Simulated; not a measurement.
**A self-consistent single point of the (001) slab of NiO (cut from a parent of space group no. 225; 8 atoms in the cell) with the unnamed code**

Method of the run: LDA (PW92)+U, harder PAW files (source: dft) made with PBE (plane waves; the unnamed code).

The input file:

Unnamed-code input:
```yaml
# NiO
crystal:
  lattice:
    - [2.977654, 0.000000, 0.000000]
    - [-2.977654, 2.977654, 0.000000]
    - [0.000000, 0.000000, 22.279500]
  atoms:
    - { symbol: Ni, position_ang: [0.000000, 0.000000, 10.093104], spin: 2.0 }
    - { symbol: Ni, position_ang: [-1.488827, 1.488827, 7.999989], spin: 2.0 }
    - { symbol: Ni, position_ang: [0.000000, 0.000000, 14.279511], spin: 2.0 }
    - { symbol: Ni, position_ang: [-1.488827, 1.488827, 12.186307], spin: 2.0 }
    - { symbol: O, position_ang: [-1.488827, 1.488827, 10.093104] }
    - { symbol: O, position_ang: [0.000000, 0.000000, 7.999989] }
    - { symbol: O, position_ang: [-1.488827, 1.488827, 14.279511] }
    - { symbol: O, position_ang: [0.000000, 0.000000, 12.186307] }
kpoints:
  mp_grid: { grid: [10, 10, 1] }
hamiltonian:
  xc: lda
  pseudopotentials: { kind: paw, source: dft }
  hubbard:
    sites:
      - { species: Ni, l: d, u_eff: 6.2 }
    projectors: ortho-atomic
magnetization:
  spin_polarized: true
scf:
  occupations: { method: methfessel_paxton, width: 0.136 eV }
output:
  forces: true
  eigenvalues: true
  stress: true
```

Output, abridged:

```
WARN the atoms were moved onto the symmetric positions of the space group found under crystal.symmetry.tolerance 1.0e-5 (fractional …
WARN basis.ecutwfc = 930 eV, the default
WARN dft: RAYON_NUM_THREADS=1 ignored (pool sized by the plan → 1); use --threads N
Pseudopotentials: kind: paw
Pseudopotential: Ni, paw, valence charge 18
Pseudopotential: O, paw, valence charge 6
Crystal: 8 atoms, lattice volume = 197.539 Å³
Basis set: ecut = 930 eV, 12863 PW (Γ)
Bands: 63, of which v1, the nominal top of the filled ones, is band 48 counted from 1 (47 counted from 0)
Symmetry: 16 space group operations
Space group: P4/nmm (ITA 129), of the structure as read, at distance tolerance 5.8e-5 Å
Magnetic group: BNS 129.411 (UNI 1071), of the structure as read, at distance tolerance 5.8e-5 Å
k-points: 21 of 100
PAW frozen core: Ni, regenerated for the run's functional, and the local potential with it
PAW frozen core: O, regenerated for the run's functional, and the local potential with it
Initial density: superposition of atomic densities (neutral atoms: chi_scale 0, normalization atom)
Starting moments: Σ|m| = 8 μB on 4 of 8 sites
Initial wavefunctions: pseudopotential atomic-orbital guess
Eigensolver: davidson
Functional: x = slater, c = lda
SCF iter   1: F=—  HF=-25293.900062 eV  |F-HF|=—  |Δ(HF+E_count)|=         —  Δρ=4.98e-2 (↑4.98e-2 ↓4.84e-2)  dr2=1.25e1  dr2_m=1.66e0  M=8.000 μB ∫|m|=8.011 μB  β_m=0.30  ethr=3.10e-3  ⟨swp⟩=9.2  Hψ=12372  notcnv=0  defer=23
all-band conjugate gradients solve this SCF's bands
preconditioner: auto → none
SCF iter   2: F=—  HF=-25295.546396 eV  |F-HF|=—  |Δ(HF+E_count)|=    1.65e0  Δρ=5.09e-2 (↑2.71e-2 ↓5.09e-2)  dr2=4.16e0  dr2_m=1.47e0  M=7.818 μB ∫|m|=7.833 μB  β_m=0.30  ethr=3.10e-3  ⟨swp⟩=2.4  Hψ=4614  notcnv=0  defer=295
SCF iter   3: F=—  HF=-25297.847181 eV  |F-HF|=—  |Δ(HF+E_count)|=    2.30e0  Δρ=4.00e-2 (↑1.56e-2 ↓4.00e-2)  dr2=3.23e0  dr2_m=7.81e-1  M=7.723 μB ∫|m|=7.742 μB  β_m=0.30  ethr=3.10e-3  ⟨swp⟩=3.0  Hψ=4386  notcnv=0  defer=345
   [... lines left out ...]
iter 31 met the thresholds in force, and the SCF goes on: an eigenvalue changes by 1.21 meV, over its tolerance of 1.00 meV (output.eigenvalues, Limitations)
SCF iter  31: F=-25301.383591 eV  HF=-25301.383591 eV  |F-HF|=1.09e-11  |Δ(HF+E_count)|=  5.31e-10  S|Δr|=    0.00e0  Δρ=1.53e-7 (↑7.46e-8 ↓1.53e-7)  dr2=1.16e-10  dr2_m=1.28e-11  M=8.000 μB ∫|m|=8.025 μB  β_m=1.00  ethr=3.22e-12 (applied; sched [...]
iter 32 met the thresholds in force, and the SCF goes on: an eigenvalue changes by 1.34 meV, over its tolerance of 1.00 meV (output.eigenvalues, Limitations)
SCF iter  32: F=-25301.383591 eV  HF=-25301.383591 eV  |F-HF|=3.06e-10  |Δ(HF+E_count)|=  3.64e-12  S|Δr|=    0.00e0  Δρ=2.10e-7 (↑1.36e-7 ↓2.10e-7)  dr2=1.68e-10  dr2_m=7.54e-12  M=8.000 μB ∫|m|=8.025 μB  β_m=1.00  ethr=2.61e-12 (applied; sched [...]
SCF iter  33: F=-25301.383591 eV  HF=-25301.383591 eV  |F-HF|=1.46e-11  |Δ(HF+E_count)|=  9.46e-11  S|Δr|=    0.00e0  Δρ=5.57e-8 (↑5.57e-8 ↓4.62e-8)  dr2=1.57e-11  dr2_m=1.93e-13  M=8.000 μB ∫|m|=8.025 μB  ethr=2.61e-12 (applied; sched 1.00e-12)  [...]
SCF 1 converged in 33 iterations: F = -25301.383591 eV  dr2 = 1.57e-11
WARN: an SCF from antiferromagnetic starting moments (-2.00, -2.00, 2.00, 2.00, 0.00, 0.00, 0.00, 0.00 Bohr magnetons, atom by atom) was not made, by what the …
Stability not checked (fill_not_monotonic)
SCF converged after 33 iterations
an eigenvalue changed by more than its tolerance at an iteration that met the thresholds in force, so the SCF went on 6 times, its first undamped step at …
Magnetization: 8.0000 μB (52.0000 up, 44.0000 down)
Absolute magnetization: 8.0261 μB (∫|ρ↑−ρ↓|, with the PAW one-centre terms)
Spin contamination: 0.0084 ħ² per cell (⟨S²⟩ above its minimum at these occupations)
Per-site moments (μB) at R_I (Å): [(1.6804094049898095, 0.8634282937500006), (1.6835507337311015, 0.8634282937500006), (1.6835507337311013, 0.8634282937500003), (1.6804094049898097, 0.8634282937500003), (0.24810915344161877, 0.8634282937500006), [...]
Free energy (F): -25301.383591 eV
Harris-Foulkes:  -25301.383591 eV  (|F-HF|=1.46e-11)
Internal energy: -25301.383591 eV  (E = F + TS)
E sigma→0 (E₀):  -25301.383591 eV
Fermi energy:    2.569222 eV
Step filling:    the computed levels leave a gap of 1.2928 eV = 9.5 smearing widths
   [... lines left out ...]
       -6.913569       0.000000       0.000000
        0.000000      -6.913569       0.000000
        0.000000       0.000000      -3.224596
  P = ⅓ Tr σ = -5.6839 GPa (-56.839 kbar)
  The stress holds the Pulay correction. Without it, at fixed plane waves, as pw.x and ABINIT print it: P = -5.7077 GPa
--- Band table (eV; the first three rows and the last of 42) ---
  k-point 0 ↑: bands = ["-102.1426", "-102.1426", "-101.5775", "-101.5762", "-63.0554", "-63.0554", "-62.8525", "-62.8525", "-62.8525", "-62.8525", "-62.3770", "-62.3770", "-62.3715", "-62.3715", "-62.3444", "-62.3314", "-16.7786", "-16.2466", [...]
  k-point 1 ↑: bands = ["-102.1425", "-102.1425", "-101.5774", "-101.5761", "-63.0553", "-63.0553", "-62.8538", "-62.8538", "-62.8523", "-62.8523", "-62.3783", "-62.3767", "-62.3731", "-62.3715", "-62.3439", "-62.3316", "-16.7029", "-16.1818", [...]
  k-point 2 ↑: bands = ["-102.1424", "-102.1423", "-101.5771", "-101.5760", "-63.0551", "-63.0551", "-62.8573", "-62.8573", "-62.8520", "-62.8520", "-62.3818", "-62.3773", "-62.3760", "-62.3715", "-62.3426", "-62.3321", "-16.4911", "-16.0065", [...]
  k-point 20 ↓: bands = ["-100.0914", "-100.0914", "-99.5166", "-99.5166", "-61.0596", "-61.0596", "-60.8771", "-60.8771", "-60.8771", "-60.8771", "-60.3922", "-60.3922", "-60.3836", "-60.3836", "-60.3495", "-60.3495", "-14.8554", "-14.8554", [...]
Occupation matrices written to occupation_matrices
```

The run converged in 33 iterations.

The starting cell comes from a database of computed structures (which also holds hypothetical and non-ambient phases and stackings), without a prior relaxation at this level. The slab is cut from that crystal, and its faces are unrelaxed. Its lattice was rescaled in the plane by a random factor within 2.5 % of one. The magnetic order is the one reached from the typed start; others were not searched systematically. With U or open f shells several self-consistent states can exist. The program warned that, by what it read of turns of the moments, another magnetic order lies lower.

These are the values that this program gave, and no reference: magnets with a U can end in a higher state.

Cost on one core of a shared machine: roughly 10 min.
